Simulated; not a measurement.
Worked example: relaxation of the atoms of a (100) slab of KNbO3 (cut from a parent of space group no. 221; 10 atoms in the cell).

Computed with LDA (PW92), PAW files made with PBE (plane waves).

The change in words: atoms moved at random; relax: default → atoms; relax.f_tol: default → 0.03 eV/Å. Reference geometry:
```
KNbO3
1.0
    4.04449     0.00000     0.00000
    0.00000     4.04449     0.00000
    0.00000     0.00000    22.04380
K Nb O
2 2 6
Direct
  0.00000   0.00000   0.45431
  0.00000   0.00000   0.63709
  0.50000   0.50000   0.36291
  0.50000   0.50000   0.54570
  0.50000   0.50000   0.45431
  0.00000   0.50000   0.36291
  0.50000   0.00000   0.36291
  0.50000   0.50000   0.63709
  0.00000   0.50000   0.54570
  0.50000   0.00000   0.54570
```

Reference input (self-consistent single point, DFT, LDA (PW92), plane waves, PAW files made with PBE): kpoints.mp_grid.grid = 7 7 1; hamiltonian.xc = lda; hamiltonian.pseudopotentials = {kind: paw} (the program's default PAW files); scf.occupations.method = fermi_dirac; scf.occupations.width = 0.01 Ry. This run's input differs from it in these lines:

Input:
```diff
@@ -7,12 +7,12 @@
   atoms:
-    - { symbol: K, position: [0.000000, 0.000000, 0.454305] }
-    - { symbol: K, position: [0.000000, 0.000000, 0.637086] }
-    - { symbol: Nb, position: [0.500000, 0.500000, 0.362914] }
-    - { symbol: Nb, position: [0.500000, 0.500000, 0.545695] }
-    - { symbol: O, position: [0.500000, 0.500000, 0.454305] }
-    - { symbol: O, position: [0.000000, 0.500000, 0.362914] }
-    - { symbol: O, position: [0.500000, 0.000000, 0.362914] }
-    - { symbol: O, position: [0.500000, 0.500000, 0.637086] }
-    - { symbol: O, position: [0.000000, 0.500000, 0.545695] }
-    - { symbol: O, position: [0.500000, 0.000000, 0.545695] }
+    - { symbol: K, position: [0.002752, -0.004334, 0.452551] }
+    - { symbol: K, position: [-0.003396, -0.028089, 0.637781] }
+    - { symbol: Nb, position: [0.502245, 0.518618, 0.364994] }
+    - { symbol: Nb, position: [0.477136, 0.515113, 0.544415] }
+    - { symbol: O, position: [0.489669, 0.492175, 0.458700] }
+    - { symbol: O, position: [0.015098, 0.505924, 0.360054] }
+    - { symbol: O, position: [0.493086, -0.000484, 0.360047] }
+    - { symbol: O, position: [0.500317, 0.488180, 0.636138] }
+    - { symbol: O, position: [0.012173, 0.492669, 0.547413] }
+    - { symbol: O, position: [0.510919, 0.020227, 0.546516] }
 kpoints:
@@ -24,2 +24,4 @@
   occupations: { method: fermi_dirac, width: 0.01 Ry }
+relax:
+  f_tol: 0.03
 output:
```

Output (repeated stretches shortened):

```
   [... SCF lines of the steps left out ...]
relax step   1: F+E_penalty+E_count = -15216.53867696 eV  Δ(F+E_penalty+E_count) = +0.000e0 eV  max|allowed force component| = 6.684e0 eV/Å  Δτ_max = 0.0000 Å  (14 SCF iters, dr2 threshold 2.25e-5 eV, accepted)
relax step   2: F+E_penalty+E_count = -15218.12886287 eV  Δ(F+E_penalty+E_count) = -1.590e0 eV  max|allowed force component| = 5.305e0 eV/Å  Δτ_max = 0.1954 Å  (8 SCF iters, dr2 threshold 1.00e-4 eV, accepted)
   [... lines left out ...]
relax step   7: F+E_penalty+E_count = -15218.70788147 eV  Δ(F+E_penalty+E_count) = -1.044e-3 eV  max|allowed force component| = 2.130e-1 eV/Å  Δτ_max = 0.0214 Å  (7 SCF iters, dr2 threshold 3.98e-6 eV, accepted)
relax step   8: F+E_penalty+E_count = -15218.70943769 eV  Δ(F+E_penalty+E_count) = -1.556e-3 eV  max|allowed force component| = 4.942e-2 eV/Å  Δτ_max = 0.0097 Å  (5 SCF iters, dr2 threshold 9.17e-6 eV, accepted)
relax step   9: F+E_penalty+E_count = -15218.70952058 eV  Δ(F+E_penalty+E_count) = -8.289e-5 eV  max|allowed force component| = 7.986e-3 eV/Å  Δτ_max = 0.0040 Å  (6 SCF iters, accepted)
Free energy (F): -15218.709521 eV
Internal energy: -15218.709312 eV  (E = F + TS)
E sigma→0 (E₀):  -15218.709417 eV
Entropy (-TS):   -0.000208 eV (-0.021 meV/atom)
Fermi energy:    0.616939 eV
--- Forces (eV/Å), atoms counted from 1 ---
  atom   1  K     -0.00134434    -0.00037418     0.00039864
  atom   2  K     -0.00071585    -0.00243282    -0.00113492
  atom   3  Nb     0.00022012    -0.00079723    -0.00135565
  atom   4  Nb    -0.00048311     0.00329190    -0.00406509
  atom   5  O     -0.00512527     0.00014501     0.00791292
  atom   6  O      0.00225070     0.00177715    -0.00350413
  atom   7  O     -0.00020230    -0.00089534    -0.00174639
  atom   8  O      0.00143077    -0.00134330    -0.00762042
  atom   9  O      0.00550179     0.00104707     0.00538659
  atom  10  O     -0.00153688    -0.00039963     0.00500057
   [... lines left out ...]
    - { symbol: O, position: [0.5201504928242867, -0.01744726258949754, 0.3597230540187325] }
    - { symbol: O, position: [0.5004732590467735, 0.5066642868485085, 0.633737701673375] }
    - { symbol: O, position: [0.0033660760793589083, 0.5079713016542224, 0.5440342961767354] }
    - { symbol: O, position: [0.5011464158421257, 0.009428326628299394, 0.5440735305550652] }
```

The run converged. 

Summary of the result:
| Quantity | Value |
|---|---|
| Free energy E − TS (on the zero of these files) | -15218.7095 eV |
| Gap on the k-point mesh | 1.99 eV |
| Pressure averaged over the cell with its vacuum | -3.02 GPa |
| Largest force (vector length) | 0.009 eV/Å |
| Relaxation steps | 9 |

The starting cell comes from a database of computed structures (which also holds hypothetical and non-ambient phases and stackings), without a prior relaxation at this level. The slab is cut from that crystal, and its faces start unrelaxed. Its lattice was rescaled in the plane by a random factor within 2.5 % of one. For this run, on top of that: atoms moved at random. Spin polarisation is off, though cut faces can carry moments; a gap of a slab can lie between surface states. The two faces of this cut differ, and no dipole correction was used.

Cost on one core of a shared machine: roughly 5 min.
